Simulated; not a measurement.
# What biaxial strain +3.00 %, plane normal [001], relaxed out of plane does to WS2

Consider WS2 (space group P6_3/mmc, No. 194; a = 3.115 Å, c = 11.772 Å; layered, stacked along the Cartesian z axis). Axes: x lies along a and z along c of the hexagonal cell.

It is then changed as follows: biaxial strain +3.00 %, plane normal [001], relaxed out of plane (Cartesian); in-plane vectors clamped, the third vector and the atoms free.

All numbers come from an electronic-structure code, PBEsol-D3(BJ), PAW, cutoff 420 eV, spin-orbit coupling left out. k-mesh 12×12×3 (Γ-centred); smearing 0.05 eV (Fermi–Dirac).

* **Volume per atom**: 17.33 Å³ (base 16.48 Å³)
* **Space group**: P6_3/mmc (No. 194) (base P6_3/mmc (No. 194))
* **Shortest interatomic distance**: 2.408 Å (base 2.389 Å)
* **Pressure (mean of the normal stresses, compression positive)**: -58.7 kbar (base 0.0 kbar)
* **Band gap**: 0.64 eV (an upper bound: an edge found on the path is not a true extremum; the changed cell) (base 0.65 eV)
* **Out-of-plane strain**: -0.94 %
* **Ratio −ε⊥/ε∥**: 0.31
* **Mean in-plane stress (compression positive)**: -8.8 GPa

Final structure (turned so that z lies along the plane normal):

```yaml
crystal:
  lattice:
    - [3.20818, 0.00000, 0.00000]
    - [1.60409, 2.77837, 0.00000]
    - [0.00000, 0.00000, 11.66209]
  atoms:
    - { symbol: W, position: [0.66667, 0.66667, 0.25000] }
    - { symbol: W, position: [0.33333, 0.33333, 0.75000] }
    - { symbol: S, position: [0.66667, 0.66667, 0.88192] }
    - { symbol: S, position: [0.33333, 0.33333, 0.38192] }
    - { symbol: S, position: [0.33333, 0.33333, 0.11808] }
    - { symbol: S, position: [0.66667, 0.66667, 0.61808] }
```

With W present, leaving out spin-orbit coupling can change the band edges. No phonon test of stability was made.
